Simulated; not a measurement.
## Ge (model structure, from the beta-W type, Pm-3n, No. 223): cohesive energy by level of theory

No measured value is used here.

| level (code) | value (eV/atom) | cell (Å³/atom) |
|---|---|---|
| LDA | 4.22 | 18.40 |
| PBE | 3.35 | 19.84 |
| PBEsol | 3.82 | 18.81 |
| PBE-D3(BJ) | [?] | 18.97 |
| r²SCAN | 3.24 | 19.29 |

Fill in the missing entries.


- PBE-D3(BJ), value (eV/atom): 3.69

Each level is taken at its own relaxed cell. At PBE-D3(BJ) an interatomic distance lies near a switch of the dispersion term, which can move the relaxed cell. Cutoffs differ between the levels. The program's density-functional and Hartree–Fock values are scalar-relativistic unless marked +SOC, with PAW data made under PBE.

A model structure was made by putting elements into a prototype or built by hand; it is no filed structure, need not be a known phase, and can be a saddle point held by its symmetry.
